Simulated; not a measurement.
Consider AgCl in the rock salt structure (space group Fm-3m, No. 225; a = 5.611 Å). Axes: x, y, z lie along the cube axes.

All numbers come from DFT with PBE, PAW potentials and a 420 eV plane-wave cutoff, spin-orbit coupling left out.

For the base:

The band gap is 0.92 eV and the smallest direct gap comes out as 2.88 eV.

The change: tensile biaxial strain of 0.83 % in the plane normal to [111], as in epitaxy on a mismatched substrate; the out-of-plane cell vector and the atoms relax.

**Question.** Estimate the effect on the band gap.

**Answer.** The band gap drops by 0.01 eV to 0.91 eV.

**Question.** Predict the new out-of-plane strain.

**Answer.** The out-of-plane strain is -1.25 %.

**Question.** Predict the new smallest direct gap.

**Answer.** The smallest direct gap drops by 0.027 eV, from 2.88 eV to 2.86 eV.

Stability against distortions was not tested.
